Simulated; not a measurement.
# Pressure series in Fe2B

The parent structure is Fe2B (space group I4/mcm, No. 140; a = 4.983 Å, c = 4.156 Å; ferromagnetic).

Cell and atoms are relaxed at each pressure.

Computed with PBEsol (PAW; 420 eV plane waves; no spin-orbit coupling).

```json
[
 {"case": "base", "c/a ratio": "0.834", "density": "7.88 g/cm³", "shortest interatomic distance": "2.078 Å"},
 {"case": "pressure −2 GPa", "c/a ratio": "0.835", "density": "7.82 g/cm³", "shortest interatomic distance": "2.085 Å"},
 {"case": "pressure −1 GPa", "c/a ratio": "0.834", "density": "7.85 g/cm³", "shortest interatomic distance": "2.081 Å"},
 {"case": "pressure 0.3 GPa", "c/a ratio": "0.834", "density": "7.89 g/cm³", "shortest interatomic distance": "2.077 Å"},
 {"case": "pressure 0.7 GPa", "c/a ratio": "0.834", "density": "7.91 g/cm³", "shortest interatomic distance": "2.075 Å"},
 {"case": "pressure 1.5 GPa", "c/a ratio": "0.833", "density": "7.93 g/cm³", "shortest interatomic distance": "2.073 Å"},
 {"case": "pressure 3 GPa", "c/a ratio": "0.833", "density": "7.98 g/cm³", "shortest interatomic distance": "2.067 Å"},
 {"case": "pressure 5 GPa", "c/a ratio": "0.832", "density": "8.04 g/cm³", "shortest interatomic distance": "2.061 Å"},
 {"case": "pressure 7.5 GPa", "c/a ratio": "0.831", "density": "8.12 g/cm³", "shortest interatomic distance": "2.053 Å"},
 {"case": "pressure 10 GPa", "c/a ratio": "0.830", "density": "8.19 g/cm³", "shortest interatomic distance": "2.045 Å"}
]
```

The magnetic state is the one reached from the starting moments; the real material's order can differ, and small cells can't hold many antiferromagnetic ones. Load acts through the strain it causes; cell and atoms are relaxed under it. Stability against distortions was not tested. Competing high-pressure phases were not computed.
